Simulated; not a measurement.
# Worked sum: formation energy of LiF (distorted rock salt, I4/mmm) from the elements

Subject: the formation energy of LiF (distorted rock salt, I4/mmm) from the elements. Reaction: Li (bcc) + 1/2 F2 (gas) → LiF (distorted rock salt). Negative: the products are lower in energy. The value is per atom of the solid.

LiF (distorted rock salt, I4/mmm), 4 atoms in the cell, strained: lattice held at the given values. Conventional cell: a = b = 2.772 Å, c = 4.099 Å, α = β = γ = 90.00°.

The program with PAW potentials; structures come from PBE relaxations, nuclei static, no net charge. The program runs with its default PAW set. Other levels take these structures. The lattices are those relaxed with PBE or held as stated, so at other levels the solids can be strained. A dispersion term (D3(BJ), or D4 for r2SCAN) was computed beside these levels and is taken off wherever the name lacks it.

Total energies of the cells in eV, at zero smearing width. They compare only within one column; the weights balance every element.

| cell | atoms | weight | r2SCAN |
|---|---|---|---|
| LiF (distorted rock salt) | 4 | +1 | -2036.65118 |
| Li (bcc) | 1 | −2 | -205.13307 |
| F2 (gas) | 2 | −1 | -1613.70518 |

r2SCAN: (-2036.65118) − 2 × (-205.13307) − (-1613.70518) = -12.680 eV; dividing by 4 atoms gives -3.17 eV/atom.

What follows from the r2SCAN value: A formula unit of LiF has 2 atoms, so it forms with -3.1700 × 2 = -6.340 eV, or -611.7 kJ/mol at 96.485 kJ/mol per eV.
